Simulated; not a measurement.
Base system: KNbO$_{3}$ in the cubic perovskite structure (space group Pm-3m, No. 221; a = 3.996 Å).

Computed with plane-wave PAW DFT at the r2SCAN level (unnamed code 500 eV), without spin-orbit coupling.

Now apply this change: every lattice vector is stretched by 2.98 %; the atoms relax in the strained cell.

What happens to the energy relative to the base?

The energy goes up by 56 meV/atom.

Estimate the effect on the mean gap deformation potential ΔEg/Δln V.

The mean gap deformation potential ΔEg/Δln V comes out as -2.4 eV.

Whether these cells are dynamically stable was not tested. Many cubic perovskites are stable only at high temperature; tilts and polar distortions were not tested. This is not the structure that KNbO3 has at room temperature and ambient pressure.
